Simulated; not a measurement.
## Response to strain in Hf

The reference is Hf in the hcp (Mg type) structure (space group P6_3/mmc, No. 194; relaxed with 0.1 eV smearing).

```
CELL_PARAMETERS angstrom
      3.20400     0.00000     0.00000
     -1.60200     2.77474     0.00000
      0.00000     0.00000     5.07257
ATOMIC_POSITIONS crystal
  Hf 0.66667 0.33333 0.75000
  Hf 0.33333 0.66667 0.25000
```

Cartesian axes are those of the cell as printed.

Strains are applied to the cell and any free atomic positions relax; under biaxial strain the out-of-plane vector relaxes too.

Method: DFT with PBE, PAW potentials and a 420 eV plane-wave cutoff, no SOC.

Candidates:
(a) biaxial strain +0.50 %, plane normal [001], relaxed out of plane
(b) biaxial strain −3.00 %, plane normal [001], relaxed out of plane
(c) biaxial strain +3.00 %, plane normal [001], relaxed out of plane
(d) biaxial strain +2.50 %, plane normal [001], relaxed out of plane
(e) biaxial strain +2.00 %, plane normal [001], relaxed out of plane

Question: Order them by out-of-plane strain, lowest first.

Answer: (c) biaxial strain +3.00 %, plane normal [001], relaxed out of plane (-1.99 %), (d) biaxial strain +2.50 %, plane normal [001], relaxed out of plane (-1.67 %), (e) biaxial strain +2.00 %, plane normal [001], relaxed out of plane (-1.34 %), (a) biaxial strain +0.50 %, plane normal [001], relaxed out of plane (-0.34 %), (b) biaxial strain −3.00 %, plane normal [001], relaxed out of plane (+2.22 %)

Whether these cells are dynamically stable was not tested. The final runs are not spin-polarised.
